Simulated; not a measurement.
## What H interstitial (started 2.31 Å from the nearest host atom), symmetric start does to GaAs

The parent structure is a 24-atom supercell of GaAs in the zinc blende structure (space group F-43m, No. 216; a = 5.659 Å) at its relaxed geometry.

One thing is altered: a neutral H interstitial (started 2.31 Å from the nearest host atom), symmetric start, atoms relaxed at fixed cell.

Level of theory: PBEsol, PAW, cutoff 420 eV, without spin-orbit coupling. Γ-centred 4×3×4 mesh, Fermi–Dirac width 0.01 eV.

The pressure goes from zero to 0.4 GPa and the gap of the supercell changes from 0.42 eV to zero. The total moment of the cell amounts to 0.1 μB and the largest displacement of a host atom from its site in the perfect cell comes out as 0.05 Å.

The cell is small, so the values are those of an ordered compound at a high defect concentration; dilute-limit values will differ. A case with no gap was solved on a k-mesh chosen for an insulator, which is coarse for it. The defect started on the symmetric site and kept its symmetry, so it may sit on a saddle. Starting moments died away, wholly or in part, for H interstitial (started 2.31 Å from the nearest host atom); another magnetic solution may exist. The defect cell is spin-polarised and ends with 0.1 μB.
